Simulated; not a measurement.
Consider the formation energy of CdSe (wurtzite, P6₃mc) from the elements. Reaction: Se (P3₁21) + Cd (hcp) → CdSe (wurtzite). The sign is products less reactants. The value is per atom of the solid.

CdSe (wurtzite, P6₃mc), 4 atoms in the cell. Conventional cell: a = b = 4.322 Å, c = 7.063 Å, α = β = 90.00°, γ = 120.00°.

The program with PAW potentials; structures come from PBE+D3(BJ) relaxations, nuclei static, no net charge. The program runs with its default PAW set. Other levels take these structures. HSE06 runs on coarser k-point meshes, mended by the PBE difference between the two meshes. Some cells are metallic or hold partly filled levels, where a hybrid on a coarse mesh is less sure. The lattices are those relaxed with PBE+D3(BJ), so at other levels the solids can be strained, which adds to the spread. A dispersion term (D3(BJ), or D4 for r2SCAN) was computed beside these levels and is taken off wherever the name lacks it.

Measured enthalpy at 298 K, from tabulated formation enthalpies: -0.75 eV/atom (as tabulated in Zhang and co-workers, 2018, doi:10.1038/s41524-018-0065-z). It holds thermal and zero-point parts that the computed values lack, which would shift all levels alike, taken here as about 0.04 eV/atom at most.

Task: Give the error of each level (PBE, LDA, PBEsol, RPBE, r2SCAN, HSE06) against measurement.

Result: 
```csv
Method,computed (eV/atom),computed less measured
RPBE,-0.71,0.04
r2SCAN,-0.79,-0.04
HSE06,-0.80,-0.05
PBE,-0.65,0.10
PBEsol,-0.57,0.18
LDA,-0.55,0.20
```

RPBE and r2SCAN come equally close at this rounding, with errors of opposite sign, so a common shift within 0.04 eV/atom would decide between them. Strain could reorder the closest levels too: RPBE without dispersion would hold selenium's chains further apart than the PBE+D3(BJ) lattice does, so its small error here need not last on its own lattices. LDA misses by 0.20 eV/atom.
